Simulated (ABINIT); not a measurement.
Input and output of a self-consistent single point for ZrB₂ (P6mm, 3 atoms in the cell) (ABINIT).

Method of the run: PBE, norm-conserving pseudopotentials (PseudoDojo nc-sr-05 PBE standard) (plane waves; ABINIT 10.0.3).

```xyz
3
Lattice="1.5929 -2.7590 0.0000 1.5929 2.7590 0.0000 0.0000 0.0000 3.5476" Properties=species:S:1:pos:R:3 pbc="T T T"
Zr     0.0000     0.0000     0.0500
B      1.5929     0.9197     1.7738
B      1.5929    -0.9197     1.7738
```

Reference input (self-consistent single point, DFT, PBE, plane waves, norm-conserving pseudopotentials (PseudoDojo nc-sr-05 PBE standard)): pseudos = [Zr.upf, B.upf]; ecut = 1034 eV; occopt = 3; tsmear = 0.00367493 Ha; ngkpt = 6 6 4; nshiftk = 1; shiftk = 0 0 0; potentials = PseudoDojo nc-sr-05 PBE standard; nband = 14; kptopt = 1; nstep = 50; tolvrs = 1e-11. This run's input differs from it in these lines:

```diff
@@ -19,3 +19,3 @@
 tsmear 0.00367493
-nband 14
+nband 9
 kptopt 1
```

Log, with long lists cut:

```
--- !BeginCycle
solver: {iscf: 7, nstep: 50, nline: 4, wfoptalg: 0, }
tolerances: {tolvrs: 1.00E-11, }
...

     iter   Etot(hartree)      deltaE(h)  residm     vres2
 ETOT  1  -56.496549878362    -5.650E+01 1.676E-01 5.705E+02
 ETOT  2  -56.586312374675    -8.976E-02 8.656E-03 1.975E+02
 ETOT  3  -56.611019976652    -2.471E-02 5.385E-03 2.364E-01
 ETOT  4  -56.611330329438    -3.104E-04 8.619E-04 2.209E-02
 ETOT  5  -56.611437046821    -1.067E-04 7.973E-04 3.636E-02
   [... 41 lines left out ...]
 ETOT 47  -56.611599991373    -4.277E-12 6.683E-12 3.745E-08
 ETOT 48  -56.611599991375    -2.039E-12 4.082E-12 2.735E-08
 ETOT 49  -56.611599991379    -4.547E-12 3.307E-12 7.683E-09
 ETOT 50  -56.611599991379    -1.776E-13 1.608E-12 3.965E-09

 Cartesian components of stress tensor (hartree/bohr^3)
  sigma(1 1)=  5.93563402E-05  sigma(3 2)=  0.00000000E+00
  sigma(2 2)=  5.93563398E-05  sigma(3 1)=  0.00000000E+00
  sigma(3 3)=  8.75914060E-05  sigma(2 1)=  0.00000000E+00
 scprqt:  WARNING -
  nstep=   50 was not enough SCF cycles to converge;
  potential residual=  3.965E-09 exceeds tolvrs=  1.000E-11

 ----iterations are completed or convergence reached----

 reduced coordinates (array xred) for    3 atoms
       0.000000000000      0.000000000000      0.014094000000
       0.333333333333      0.666666666667      0.500000000000
   [... lines left out ...]
 Fermi (or HOMO) energy (hartree) =   0.55923   Average Vxc (hartree)=  -0.46216
   [... lines left out ...]
   2.00000
 prteigrs : prtvol=0 or 1, do not print more k-points.

--- !EnergyTerms
kinetic             :  1.85442252796134E+01
hartree             :  6.27533164595625E+00
xc                  : -1.25509390529071E+01
Ewald energy        : -4.80568854822923E+01
psp_core            :  2.18766222701599E+00
local_psp           : -2.83948257422850E+01
non_local_psp       :  5.38383113351937E+00
internal            : -5.66115999913794E+01
'-kT*entropy'       : -8.49753354463889E-15
total_energy        : -5.66115999913794E+01
total_energy_eV     : -1.54047997829420E+03
band_energy         : -3.22256492997833E+00
...

-Cartesian components of stress tensor (GPa)         [Pressure= -2.0232E+00 GPa]
- sigma(1 1)=  1.74632353E+00  sigma(3 2)=  0.00000000E+00
- sigma(2 2)=  1.74632351E+00  sigma(3 1)=  0.00000000E+00
- sigma(3 3)=  2.57702770E+00  sigma(2 1)=  0.00000000E+00

 Calculation completed.
```

The run ended unconverged after 50 iterations. Its 9 bands just hold the cell's 18 valence electrons, so every band is forced full at every k-point, though ZrB₂ is a metal and needs partly filled and empty bands. The printed Fermi energy is therefore meaningless, and the total energy and stress are those of a wrong occupation. 

The starting cell has typed, rounded lattice constants, without a prior relaxation at this level. Its lattice was rescaled by up to half a per cent. One atom was moved a little off its site on purpose.

Cost on one core of a shared machine: roughly 90 s.
